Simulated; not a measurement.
# A computed series for BN: response to strain

The parent structure is BN in the zinc blende structure (space group F-43m, No. 216; a = 3.625 Å). Axes: x, y, z lie along the cube axes.

Strains are applied to the cell and any free atomic positions relax; under biaxial strain the out-of-plane vector relaxes too.

Method: PBE, no spin-orbit coupling.

```csv
"biaxial strain, plane normal [111], relaxed out of plane (%)",out-of-plane strain (%)
0,0.00
0.42,-0.07
0.83,-0.13
1.25,-0.20
1.67,-0.26
2.08,?
2.5,-0.39
```

**Question.** Fit ε⊥ = −νε + γε² (strains in %) to the rows shown and predict the withheld row.

**Answer.** Least squares on the printed values gives ν = 0.16 (the biaxial Poisson response) and γ = 0.002 (largest residual 0.00 %); this predicts -0.33 %, and the run gives -0.33 %, in agreement.

Stability against distortions was not tested.
